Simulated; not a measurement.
**A computed series for WS2: stacking variants**

Base system: WS2 in the 2H-MoS2 type structure (space group P6_3/mmc, No. 194; a = 3.1541 Å, c = 12.1373 Å; layered, stacked along the Cartesian z axis).

Each stacking is fully relaxed; a/√3 is a third of the long diagonal of a hexagonal layer's cell, and shifts in brackets are in units of the in-plane vectors.

Levels (PAW): PBE-D3(BJ) (420 eV, without spin-orbit coupling); r2SCAN+rVV10 (500 eV, no SOC).

The base cell above is that of PBE-D3(BJ); each level relaxes its own structures.

```tsv
case	volume per atom, PBE-D3(BJ)	volume per atom, r2SCAN+rVV10
one layer a cell, next layer not shifted, start P-6m2	19.12 Å³	19.80 Å³
one layer a cell, next layer shifted by a/√3 one way, start R3m	17.39 Å³	18.12 Å³
two layers a cell, second shifted by a/√3 one way, start P-6m2	17.40 Å³	18.12 Å³
two layers a cell, second turned by 180° and shifted by a/√3 one way, start P6_3/mmc	19.03 Å³	19.72 Å³
two layers a cell, second turned by 180° and shifted by a/√3 the other way, start P6_3/mmc	17.62 Å³	18.34 Å³
```

PBE-D3(BJ) lies below r2SCAN+rVV10 in every row, by 0.68 Å³ to 0.73 Å³. Near ties aside, they put the cases in the same order.

Stability against distortions was not tested.
